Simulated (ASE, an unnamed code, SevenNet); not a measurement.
## L1₀ (CuAu-type) CuAu, c axis length

Reference value: 3.67 Å (measured, temperature not stated, no zero-point or thermal correction; as tabulated in Mehl et al. (2016), arXiv:1607.02532).

```csv
level (code),value (Å),difference (%)
EMT (ASE),3.581,-2.43
SevenNet-l3i5,3.646,-0.65
LDA (unnamed code),3.547,-3.35
PBE (unnamed code),3.661,-0.25
PBE-D4 (unnamed code),3.604,-1.80
r²SCAN (unnamed code),3.586,-2.29
HSE06 (unnamed code),3.533,-3.73
```

Leaving aside EMT (such potentials are often fitted to it): The reference's temperature isn't stated, so close values are not ranked against it. Off by more than 1.75 %, or 2.45 % on the side where a correction would as a rule narrow the miss (bounds picked here): HSE06 (-3.73 %), LDA (-3.35 %).

The reference isn't brought to a static lattice, while the calculations are for one, so the differences are not the levels' errors alone.  Density-functional levels without +SOC have no spin–orbit coupling. HSE06: exact exchange on metals is sensitive to the k mesh and can open a false gap. Cutoffs and k meshes differ between the levels. The unnamed code's density-functional and Hartree–Fock values are scalar-relativistic unless marked +SOC, with PAW data made under PBE.

Empirical potentials (EMT) are fitted to chosen data: where that held the value shown, agreement is built in, and what lay outside the fit can be far off. Machine-learned potentials (SevenNet-l3i5) are trained on DFT data: a solid inside that data is no test of them.

Differences are worked out from the printed values.

The unnamed code is an electronic-structure program.
